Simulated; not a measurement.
Stackings of ZnS, each relaxed in full; most need not occur in nature. Hexagonality is the share of layers with hexagonal neighbours. Left out are stackings that lost their coordination; one stacking stands for each hexagonality.

Levels used, each named beside its values: PBE (plane waves to 420 eV, PAW); HSE06 (plane waves to 420 eV, PAW). Geometries and values that name no level are of the first. Spin–orbit coupling is left out; PBE gaps are too small against experiment. HSE06 ran on meshes of its own (6×6×2, 6×6×1, 6×6×6, 6×6×3); its edges and gaps are taken over the mesh and over extra points off it, mostly where PBE has its edges.

| polytype (h, c layers) | hexagonality (%) | energy over the cubic stacking (meV/atom) |
|---|---|---|
| 3C (c) | 0 | 0.0 |
| 10H (hcccchcccc) | 20.00 | 0.5 |
| 8H (hcccccch) | 25.00 | 0.7 |
| 7H (hcccchc) | 28.60 | 0.8 |
| 18R (hcccch) | 33.30 | 0.9 |
| 10H (hccchchhcc) | 40.00 | 1.1 |
| 9H (hccchhchc) | 44.40 | 1.2 |
| 24R (hccchhhc) | 50.00 | withheld |
| 10H (hcchhhcchh) | 60.00 | 1.7 |
| 9H (hccchhhhh) | 66.70 | 1.9 |
| 24R (hchhchhh) | 75.00 | 2.1 |
| 15R (hchhh) | 80.00 | 2.3 |
| 2H (hh) | 100.0 | 2.9 |

Question: Fit y = a + b x to the rows shown by least squares, with x the second column and y the third, and predict the withheld row.

Answer: The fit gives a = -0.05 and b = 0.0291, with a root-mean-square miss of 0.03 on the rows shown. At x = 50.00 it predicts 1.4; the run gives 1.4, a miss of 0.0.
